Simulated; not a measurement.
**The (322) surface of bcc W in its 1x1 cell, outermost plane spacing 0.39 Å in the ideal cut**

Method: PBE (plane waves to 420 eV, PAW).

Slab: 28 atoms, 10.4 Å thick at the start (thin: gaps and levels are the slab's own); k 9x4x1, smearing 0.1 eV, dipole-corrected; all atoms relaxed; held to the part of the start's symmetry that mesh and held atoms allow; no spin, no spin-orbit, no U.

```yaml
surface energy (mean of both faces): 3.56 J/m²
surface_energy_before_relaxation: 3.93 J/m²
work_function_of_the_top_face: 4.17 eV
energy_released_by_relaxation: 1.93 eV
cost: very roughly 30 core-minutes
```
